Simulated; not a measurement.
```xyz
30
Lattice="3.9365 0.0000 0.0000 0.0000 3.9365 0.0000 0.0000 0.0000 23.8428" Properties=species:S:1:pos:R:3 pbc="T T T"
Sr     0.0000     0.0000     0.0014
O      1.9682     1.9682     0.0014
Ti     1.9682     1.9682     1.9699
O      1.9682     0.0000     1.9699
O      0.0000     1.9682     1.9699
Sr     0.0000     0.0000     3.9384
O      1.9682     1.9682     3.9384
Ti     1.9682     1.9682     5.9024
O      1.9682     0.0000     5.8746
O      0.0000     1.9682     5.8746
Pb     0.0000     0.0000     7.9034
O      1.9682     1.9682     7.9038
Ti     1.9682     1.9682     9.8977
O      1.9682     0.0000     9.8976
O      0.0000     1.9682     9.8976
Pb     0.0000     0.0000    11.8958
O      1.9682     1.9682    11.8953
Ti     1.9682     1.9682    13.8913
O      1.9682     0.0000    13.8913
O      0.0000     1.9682    13.8913
Pb     0.0000     0.0000    15.8868
O      1.9682     1.9682    15.8873
Ti     1.9682     1.9682    17.8849
O      1.9682     0.0000    17.8850
O      0.0000     1.9682    17.8850
Pb     0.0000     0.0000    19.8792
O      1.9682     1.9682    19.8788
Ti     1.9682     1.9682    21.8802
O      1.9682     0.0000    21.9080
O      0.0000     1.9682    21.9080
```

Computed with PBE (plane waves to 420 eV, PAW). Spin–orbit coupling is left out; the runs are not spin-polarised; with elements this heavy it can move edges by tenths of an eV. Its k-point mesh 6×6×1, Fermi–Dirac width 0.01 eV.

**Question.** This cell holds two materials in layers. Name them, and give its gap.

**Answer.** A (001) superlattice of 2 unit cells of SrTiO3 and 4 of PbTiO3 (both in the cubic perovskite type), in-plane lattice that of SrTiO3; the cell holds Sr2O18Ti6Pb4 (PbTiO3 held in this type, which need not be the stable form; untilted and non-polar, as the cell's symmetry holds it, where a distortion can lie lower).
* **strain of bulk PbTiO3 held on this lattice, in plane and along the normal**: -0.76 %, then +0.65 %
* **PBE gap of the superlattice over the mesh and listed points off it**: 1.71 eV
